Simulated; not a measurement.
The parent structure is ZnS (space group R3m, No. 160; a = 3.785 Å, c = 37.176 Å (hexagonal axes)).

Levels (PAW): PBEsol (420 eV, spin-orbit coupling left out); r2SCAN (500 eV, no SOC); HSE06 (420 eV, no spin-orbit coupling).

One geometry, relaxed with PBEsol, under each level:

| level | band gap | lowest conduction level above the VBM at special points | pressure |
|---|---|---|---|
| PBEsol | 2.12 eV | Γ 2.12 eV; T 2.94 eV; L 3.22 eV; F 3.41 eV | 0.0 kbar |
| r2SCAN | [?] | [?] | [?] |
| HSE06 | 3.49 eV | Γ 3.49 eV; T 4.28 eV; L 4.44 eV | – |

Question: Give the withheld r2SCAN results.

Answer: 
- r2SCAN, band gap: 2.83 eV
- r2SCAN, lowest conduction level above the VBM at special points: Γ 2.83 eV; T 3.59 eV; L 3.75 eV; F 3.92 eV
- r2SCAN, pressure: 15.0 kbar

Single points use the geometry relaxed with PBEsol. Their cutoffs differ, which shifts pressures a little. No phonon test of stability was made. This is not the structure that ZnS has at room temperature and ambient pressure.
